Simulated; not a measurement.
# Sensitivity of a calculation on TlAgF3 (Cm, 5 atoms in the cell) to its settings

```xyz
5
Lattice="3.1421 -3.1196 0.0000 3.1421 3.1196 0.0000 -0.0509 0.0000 4.4291" Properties=species:S:1:pos:R:3 pbc="T T T"
Tl     6.2545     0.0000     0.0226
Ag     3.0998     0.0000     2.2733
F      4.6640    -1.5677     2.2847
F      4.6640     1.5677     2.2847
F      3.1631     0.0000     0.0605
```

Base run A: the program with r2SCAN, default PAW files made with PBE, self-consistent single point.

Its settings: basis.ecutwfc = 500 eV; kpoints.mp_grid.grid = 5 5 5; hamiltonian.xc = r2scan; hamiltonian.pseudopotentials = {kind: paw} (the program's default PAW files); scf.occupations.method = cold; scf.occupations.width = 0.05 eV.

The starting cell comes from a database of computed structures (which also holds hypothetical and non-ambient phases and stackings), without a prior relaxation at this level. Spin-orbit coupling is off. No starting moments were set and no magnetic orders were compared, although Ag(II) (d⁹) can carry a moment, so the state here need not be the magnetic ground state. In the base run, with a pressure of about -4 GPa the cell is away from its equilibrium volume at this level. The program's pressure includes its estimate of the finite-basis (Pulay) stress.

ΔF is the free energy per atom less that of run A. A dash stands where there is no value to compare (another energy zero or no entropy term, no result, no spin, no clean gap, or a mesh too coarse for one). 

Runs:
- B: hamiltonian.pseudopotentials: {kind: paw} (the program's default PAW files) → {kind: paw_fr}; magnetization.noncollinear: default → true; magnetization.spin_orbit: default → false
- C: scf.convergence.dr2_threshold: default (1e-07 eV) → 1e-12 eV
- D: kpoints.mp_grid.grid: 5 5 5 → 6 6 6; scf.occupations.width: 0.05 eV → 0.03 eV
- E: scf.occupations.width: 0.05 eV → 0.002 eV
- F: scf.mixing.algorithm: default (the program chose MSR1) → broyden; scf.mixing.beta: default → 0.5
- G: scf.mixing.preconditioner: default (the program chose LDOS) → none
- H: scf.mixing.algorithm: default (the program chose MSR1) → msr1; scf.mixing.ndim: default → 2

```tsv
run	ΔF (meV/atom)	pressure (GPa)	largest force (eV/Å)	k-points
A	0.00	-3.56	0.048	39
B	–	-3.56	0.048	39
C	0.00	-3.56	0.048	39
D	5.9	-3.48	0.043	68
E	0.54	-3.56	0.047	39
F	0.00	-3.56	0.048	39
G	0.00	-3.56	0.048	39
H	0.00	-3.56	0.048	39
```

Run D against A: The free energy goes up by 5.9 meV/atom, the pressure moves little (-3.56 to -3.48 GPa) and the largest force goes from 0.048 to 0.043 eV/Å.

Run E against A: The free energy hardly moves (within 1 meV/atom), the pressure stays at -3.56 GPa and the largest force moves little (0.048 to 0.047 eV/Å).

Keys are those of the program.
